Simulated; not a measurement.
Take HfN in the rock salt structure (space group Fm-3m, No. 225; relaxed with 0.1 eV smearing) as the base.

```
HfN
1.0
    0.00000     2.25092     2.25092
    2.25092     0.00000     2.25092
    2.25092     2.25092     0.00000
Hf N
1 1
Direct
  0.00000   0.00000   0.00000
  0.50000   0.50000   0.50000
```

Cartesian axes are those of the cell as printed.

All numbers come from an electronic-structure code, PBEsol, PAW, cutoff 420 eV, no SOC.

Before the change:

| Item | Result |
|---|---|
| Pressure | 0.0 GPa |
| Shortest interatomic distance | 2.251 Å |

The change: a pure shear with ε_xy = ε_yx = 0.0114; the atoms relax in the strained cell.

Problem. Predict the new energy relative to the base.

Solution. The energy increases by 2.3 meV/atom.

Problem. How does this affect the pressure?

Solution. The pressure (mean of the normal stresses, compression positive) stays 0.0 GPa.

Problem. Predict the new shortest interatomic distance.

Solution. The shortest interatomic distance stays 2.251 Å.

No phonon test of stability was made. All final runs are without spin polarisation. An odd electron count without spin: HfN.
